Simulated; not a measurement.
Output of a run (abridged):

```
WARN basis.ecutwfc = 420 eV, the default
WARN dft: RAYON_NUM_THREADS=1 ignored (pool sized by the plan → 1); use --threads N
Pseudopotentials: kind: paw
Pseudopotential: Mg, paw, valence charge 10
Pseudopotential: Sn, paw, valence charge 14
Crystal: 8 atoms, lattice volume = 305.206 Å³
Basis set: ecut = 420 eV, 5945 PW (Γ), exchange–correlation on 48×60×300 points (8 copies of the dense FFT grid, shifted against one another)
Bands: 58, of which v1, the nominal top of the filled ones, is band 48 counted from 1 (47 counted from 0)
Symmetry: 4 space group operations
Space group: Pmm2 (ITA 25), of the structure as read, at distance tolerance 6.7e-5 Å
k-points: 20 of 48
PAW frozen core: Mg, regenerated for the run's functional, and the local potential with it
PAW frozen core: Sn, regenerated for the run's functional, and the local potential with it
Initial density: superposition of atomic densities (neutral atoms: chi_scale 0, normalization atom)
Initial wavefunctions: pseudopotential atomic-orbital guess
Eigensolver: davidson
Functional: x = pbesol(κ = 0.804, μ = 0.12345679012345678), c = pbesol(β = 0.046)
SCF iter   1: F=—  HF=-31448.350821 eV  |F-HF|=—  |Δ(HF+E_count)|=         —  Δρ=1.52e-2  dr2=5.31e0  ethr=3.10e-3  p=-0.001 e·Å  D=-6.59e-4 V/Å  ΔV_dip=0.01 eV  dr2_dipole=2.20e0  V_vac-E_F(+/−)=5.09/5.08 eV  ⟨swp⟩=11.1  Hψ=5482  notcnv=0
all-band conjugate gradients solve this SCF's bands
efield: sawtooth ramp at fractional position 0.9500 (placed from the atoms, in the widest stretch of the axis that holds none …
preconditioner: auto → LDOS
SCF iter   2: F=—  HF=-31449.165567 eV  |F-HF|=—  |Δ(HF+E_count)|=   8.15e-1  S|Δr|=    0.00e0  Δρ=1.58e-2  dr2=2.85e1  ethr=3.10e-3  p=0.329 e·Å  D=1.95e-1 V/Å  ΔV_dip=-4.22 eV  dr2_dipole=2.95e1  V_vac-E_F(+/−)=0.06/4.28 eV  ⟨swp⟩=4.5  Hψ=2568  [...]
SCF iter   3: F=—  HF=-31447.729991 eV  |F-HF|=—  |Δ(HF+E_count)|=    1.44e0  S|Δr|=    0.00e0  Δρ=7.93e-3  dr2=1.46e0  ethr=3.10e-3  p=0.047 e·Å  D=2.78e-2 V/Å  ΔV_dip=-0.60 eV  dr2_dipole=4.44e-1  V_vac-E_F(+/−)=4.11/4.71 eV  ⟨swp⟩=3.9  Hψ=2005  [...]
SCF iter   4: F=—  HF=-31447.568563 eV  |F-HF|=—  |Δ(HF+E_count)|=   1.61e-1  S|Δr|=    0.00e0  Δρ=1.84e-3  dr2=3.13e-1  ethr=1.52e-3  p=0.089 e·Å  D=5.30e-2 V/Å  ΔV_dip=-1.15 eV  dr2_dipole=2.43e-1  V_vac-E_F(+/−)=2.90/4.05 eV  ⟨swp⟩=2.9  Hψ=1543  [...]
SCF iter   5: F=—  HF=-31447.550786 eV  |F-HF|=—  |Δ(HF+E_count)|=   1.78e-2  S|Δr|=    0.00e0  Δρ=7.64e-4  dr2=6.62e-2  ethr=3.26e-4  p=0.077 e·Å  D=4.55e-2 V/Å  ΔV_dip=-0.99 eV  dr2_dipole=5.34e-2  V_vac-E_F(+/−)=3.08/4.07 eV  ⟨swp⟩=1.3  Hψ=1212  [...]
SCF iter   6: F=—  HF=-31447.546451 eV  |F-HF|=—  |Δ(HF+E_count)|=   4.33e-3  S|Δr|=    0.00e0  Δρ=2.03e-4  dr2=3.81e-3  ethr=6.90e-5  p=0.064 e·Å  D=3.77e-2 V/Å  ΔV_dip=-0.82 eV  dr2_dipole=3.74e-3  V_vac-E_F(+/−)=3.25/4.07 eV  ⟨swp⟩=1.4  Hψ=1108  [...]
SCF iter   7: F=—  HF=-31447.546131 eV  |F-HF|=—  |Δ(HF+E_count)|=   3.21e-4  S|Δr|=    0.00e0  Δρ=1.17e-4  dr2=3.51e-4  ethr=3.97e-6  p=0.056 e·Å  D=3.33e-2 V/Å  ΔV_dip=-0.72 eV  dr2_dipole=1.16e-4  V_vac-E_F(+/−)=3.34/4.07 eV  ⟨swp⟩=2.0  Hψ=1265  [...]
SCF iter   8: F=—  HF=-31447.546103 eV  |F-HF|=—  |Δ(HF+E_count)|=   2.77e-5  S|Δr|=    0.00e0  Δρ=3.96e-5  dr2=4.55e-5  ethr=3.66e-7  p=0.053 e·Å  D=3.12e-2 V/Å  ΔV_dip=-0.68 eV  dr2_dipole=4.29e-5  V_vac-E_F(+/−)=3.38/4.07 eV  ⟨swp⟩=2.1  Hψ=1490  [...]
SCF iter   9: F=—  HF=-31447.546008 eV  |F-HF|=—  |Δ(HF+E_count)|=   9.50e-5  S|Δr|=    0.00e0  Δρ=1.46e-5  dr2=5.66e-6  ethr=4.74e-8  p=0.052 e·Å  D=3.06e-2 V/Å  ΔV_dip=-0.66 eV  dr2_dipole=3.83e-6  V_vac-E_F(+/−)=3.39/4.07 eV  ⟨swp⟩=2.0  Hψ=1271  [...]
SCF iter  10: F=—  HF=-31447.546008 eV  |F-HF|=—  |Δ(HF+E_count)|=   2.42e-7  S|Δr|=    0.00e0  Δρ=3.55e-6  dr2=2.89e-7  ethr=5.90e-9  p=0.052 e·Å  D=3.06e-2 V/Å  ΔV_dip=-0.66 eV  dr2_dipole=8.56e-8  V_vac-E_F(+/−)=3.39/4.07 eV  ⟨swp⟩=2.0  Hψ=1273  [...]
SCF iter  11: F=-31447.546008 eV  HF=-31447.546008 eV  |F-HF|=9.22e-9  |Δ(HF+E_count)|=  7.49e-10  S|Δr|=    0.00e0  Δρ=1.30e-6  dr2=1.28e-8  ethr=1.04e-10  p=0.052 e·Å  D=3.06e-2 V/Å  ΔV_dip=-0.66 eV  dr2_dipole=7.52e-10  V_vac-E_F(+/−)=3.39/4.07 [...]
WARN: efield: at this solve's end the planar-averaged density reaches 9.88e-4 e/Å³ inside the ramp window [0.9038, 0.0962] (bound 1e-5 e/Å³) …
SCF 1 converged in 11 iterations: F = -31447.546008 eV  dr2 = 1.28e-8
SCF converged after 11 iterations
Stability not checked (fill_not_monotonic)
Free energy (F): -31447.546008 eV
Harris-Foulkes:  -31447.546008 eV  (|F-HF|=9.22e-9)
Internal energy: -31447.539750 eV  (E = F + TS)
E sigma→0 (E₀):  -31447.544443 eV
Entropy (-TS):   -0.006258 eV (-0.782 meV/atom)
Fermi energy:    4.307803 eV
Step filling:    the computed levels leave a gap of 0.0158 eV = 0.1 smearing widths
Dipole field:    D = 0.030627 V/Å  (p = 0.051658 e·Å, saw-weighted, corrected)
Work function:   Φ+ = withheld (plateau slope 9.7e-2 eV/Å)   Φ− = withheld (plateau slope 4.6e-2 eV/Å)
Levels:          The Fermi level and band energies are counted from a zero that moves with the ramp; work functions are not
Vacuum region:   at the solve's end the planar-averaged density reaches 9.88e-4 e/Å³ inside the ramp window [0.9038, 0.0962] (bound 1e-5 e/Å³)
--- Per-component energies (eV) ---
  E_band       = -2178.467049
  E_kinetic    = 947.954089
  E_local      = -42759.254641  (includes V_loc(G=0)·N_el)
  E_nonlocal   = 1371.795449
  E_hartree    = 20090.861370
  E_xc         = -601.475416
  E_vxc        = -454.448009  (∫ρ·V_xc dr)
  E_paw        = -18343.851434  (= ΣΔE_a)
  E_vpaw       = -1466.630263  (= ΣTr[D̂ρ^β])
  E_aug_tail   = 0.000542  (compensation charges beyond the density's cutoff)
  E_efield     = 0.000791  (sawtooth field / dipole correction)
  E_vefield    = 0.409814  (∫n·V_field dr)
  E_ewald      = 7845.054693
  E_core_change = 1.374807  (= ΣΔE_core)
  E_smearing   = -0.006258  (= −TS)
  E_closure    = 0.000000  (closes the sum)
  Σ components = -31447.546008   (vs F -31447.546008, Δ=0.00e0)
--- Forces (eV/Å), atoms counted from 1 ---
  atom   1  Mg     0.00000000    -0.00000000    -0.14601166
  atom   2  Mg     0.00000000    -0.00000000    -0.07120862
  atom   3  Mg     0.00000000    -0.00000000     0.00672782
  atom   4  Mg    -0.00000000    -0.00000000    -0.31266723
  atom   5  Sn     0.00000000    -0.00000000     0.51445041
  atom   6  Sn    -0.00000000     0.00000000    -0.21807529
  atom   7  Sn     0.00000000    -0.00000000     0.10127964
  atom   8  Sn    -0.00000000     0.00000000     0.12505811
  max |Σ_I F_I| component: 4.47e-4 eV/Å
--- Band table (eV; the first three rows and the last of 20) ---
  k-point 0: bands = ["-72.0927", "-71.8741", "-71.8012", "-71.7186", "-39.0595", "-39.0358", "-39.0044", "-38.8163", "-38.8152", "-38.8121", "-38.7442", "-38.7416", "-38.7395", "-38.6686", "-38.6564", "-38.6507", "-17.1070", "-17.0593", "-17.0376", [...]
  k-point 1: bands = ["-72.0927", "-71.8741", "-71.8012", "-71.7186", "-39.0595", "-39.0359", "-39.0044", "-38.8164", "-38.8152", "-38.8121", "-38.7442", "-38.7418", "-38.7395", "-38.6686", "-38.6565", "-38.6507", "-17.1067", "-17.0589", "-17.0362", [...]
  k-point 2: bands = ["-72.0927", "-71.8741", "-71.8012", "-71.7186", "-39.0594", "-39.0361", "-39.0044", "-38.8167", "-38.8152", "-38.8121", "-38.7441", "-38.7420", "-38.7395", "-38.6686", "-38.6568", "-38.6507", "-17.1061", "-17.0581", "-17.0336", [...]
  k-point 19: bands = ["-72.0922", "-71.8736", "-71.8007", "-71.7181", "-39.0586", "-39.0354", "-39.0141", "-38.8253", "-38.8158", "-38.8112", "-38.7496", "-38.7432", "-38.7412", "-38.6677", "-38.6609", "-38.6560", "-17.0596", "-17.0334", [...]
```

The structure:

```
CELL_PARAMETERS angstrom
      3.33196     0.00000     0.00000
      0.00000     4.22862     0.00000
      0.00000     0.00000    21.66180
ATOMIC_POSITIONS crystal
  Mg 0.00000 0.00000 0.30773
  Mg 0.00000 0.00000 0.46154
  Mg 0.00000 0.00000 0.61536
  Mg 0.00000 0.00000 0.76918
  Sn 0.50000 0.50000 0.23082
  Sn 0.50000 0.50000 0.38464
  Sn 0.50000 0.50000 0.53846
  Sn 0.50000 0.50000 0.69227
```

### Question
Write an input that gives this output.

### Answer
Other spellings and defaults could give the same log, and not every line can be read from it. The input that was run (DFT, PBEsol, plane waves, PAW files made with PBE):

Input:
```yaml
# MgSn
crystal:
  lattice:
    - [3.331960, 0.000000, 0.000000]
    - [0.000000, 4.228620, 0.000000]
    - [0.000000, 0.000000, 21.661800]
  atoms:
    - { symbol: Mg, position_ang: [0.000000, 0.000000, 6.665899] }
    - { symbol: Mg, position_ang: [0.000000, 0.000000, 9.997895] }
    - { symbol: Mg, position_ang: [0.000000, 0.000000, 13.329892] }
    - { symbol: Mg, position_ang: [0.000000, 0.000000, 16.661802] }
    - { symbol: Sn, position_ang: [1.665980, 2.114310, 4.999998] }
    - { symbol: Sn, position_ang: [1.665980, 2.114310, 8.331908] }
    - { symbol: Sn, position_ang: [1.665980, 2.114310, 11.663905] }
    - { symbol: Sn, position_ang: [1.665980, 2.114310, 14.995793] }
kpoints:
  mp_grid:
    grid: [8, 6, 1]
hamiltonian:
  xc: pbesol
  pseudopotentials:
    paw: { folder: ./paw }
    kind: paw
efield:
  axis: 3
  dipole_correction: true
scf:
  occupations:
    method: methfessel_paxton
    width: 0.136
output:
  forces: true
  eigenvalues: true
```

The starting cell comes from a database of computed structures (which also holds hypothetical and non-ambient phases and stackings), without a prior relaxation at this level. The slab is cut from that crystal, and its faces are unrelaxed.

The program is a first-principles code.
